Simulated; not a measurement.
This input is the reference run, AlP in the zinc blende structure (space group F-43m, No. 216), computed with r2SCAN (PAW, spin-orbit coupling left out):

Input:
```yaml
crystal:
  lattice:
    - [0, 2.7393077367, 2.7393077367]
    - [2.7393077367, 0, 2.7393077367]
    - [2.7393077367, 2.7393077367, 0]
  atoms:
    - { symbol: P, position: [0.25, 0.25, 0.25] }
    - { symbol: Al, position: [0, 0, 0] }
basis: { ecutwfc: 500, ecutrho_ratio: 4, xc_grid: 4, fft_grid_basis: typed }
kpoints: { mp_grid: { grid: [10, 10, 10] } }
hamiltonian:
  xc: r2scan
  dispersion: none
  pseudopotentials: { kind: paw }
scf: { occupations: { method: fermi_dirac, width: 0.05 }, convergence: { dr2_threshold: 0.0000000002 } }
output: { forces: true, stress: true }
checkpoint: { write: state.ck, write_every: 1000 }
```

Write the input for this change: the symmetric strain tensor [-0.0089 0.0118 -0.0141; 0.0118 -0.0179 -0.0161; -0.0141 -0.0161 -0.0061], atoms relaxed at fixed cell.


Input:
```yaml
crystal:
  lattice:
    - [-0.0063004078, 2.6460343083, 2.6783581396]
    - [2.6763036588, -0.0119159887, 2.6839737204]
    - [2.7472517291, 2.7225979595, -0.082864059]
  atoms:
    - { symbol: P, position: [0.25, 0.25, 0.25] }
    - { symbol: Al, position: [0, 0, 0] }
basis: { ecutwfc: 500, ecutrho_ratio: 4, xc_grid: 4, fft_grid_basis: typed }
kpoints: { mp_grid: { grid: [10, 10, 10] } }
hamiltonian:
  xc: r2scan
  dispersion: none
  pseudopotentials: { kind: paw }
scf: { occupations: { method: fermi_dirac, width: 0.05 }, convergence: { dr2_threshold: 0.0000000002 } }
relax: { f_tol: 0.005, max_steps: 50 }
output: { forces: true, stress: true }
checkpoint: { write: state.ck, write_every: 1000 }
```
This is the input that was run.

Whether these cells are dynamically stable was not tested.
